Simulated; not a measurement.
# Lattice thermal conductivity of zinc blende GaP

Method: a three-phonon Boltzmann calculation with natural isotopes; PBEsol; third-order constants from a 54-atom supercell out to 5.0 Å, harmonic mesh 6×6×6, k mesh 6×6×6, scattering mesh 17×17×17. Dynamical quadrupoles are not included in the interpolation of the phonons between the solved wave vectors. Unless called populations, κ holds the coherence term between modes besides the Boltzmann populations.

```csv
T (K),κ (W/m/K),"κ, relaxation time",coherences (mean)
100,520,510,0.0023
150,290,290,0.0053
200,210,200,0.0082
250,160,160,0.011
300,130,130,0.013
400,100,99,0.018
500,82,80,0.022
600,69,67,0.026
800,52,51,0.033
1000,42,41,0.040
```

```json
{
  "highest_phonon_frequency": "11.7 THz",
  "exponent n of κ ∝ T⁻ⁿ above 300 K": "0.96"
}
```

Computed at 300 K against measurement: lattice thermal conductivity 135 computed, 100 measured W/(m K) (+35 %; Cormac Toher, Corey Oses, Jose J. Plata et al., Physical Review Materials (2017), arXiv:1611.05714).  

The result is for a perfect infinite crystal and omits four-phonon processes.

The crystal is held in this phase throughout; melting and phase transitions are not modelled.
